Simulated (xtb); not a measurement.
xtb 6.7.1, GFN2-xTB: Zr(NEtMe)4 (CC[N](C)[Zr]([N](C)CC)([N](C)CC)[N](C)CC), 49 atoms. The geometry is a generated start, not checked to be a minimum at this level.

| Quantity | Value |
|---|---|
| run flags | --grad |
| method | GFN2-xTB |
| --acc | 1 (default) |
| --etemp (K) | 300 (default) |
| basis functions | 106 |
| valence electrons | 104 |

Charge 0 and multiplicity 1 are set for this test and not shown to be the ground state.

One run each on 1 thread. Values of broydamp tried: 0.02, 0.05, 0.1, 0.2, 0.4 (default), 0.6, 0.8, 1.

Problem. How does the count of SCC iterations change with broydamp, and where is it least?

Solution. Fewest SCC iterations, within one of each other: 0.2 with 14, 0.4 (default) with 13, 0.6 with 13, 0.8 with 14. The count rises to 21 at 0.02. All converge to one solution.

| broydamp | SCC iterations | end |
|---|---|---|
| 0.02 | 21 | same solution |
| 0.05 | 19 | same solution |
| 0.1 | 17 | same solution |
| 0.2 | 14 | same solution |
| 0.4 (default) | 13 | same solution |
| 0.6 | 13 | same solution |
| 0.8 | 14 | same solution |
| 1 | 15 | same solution |
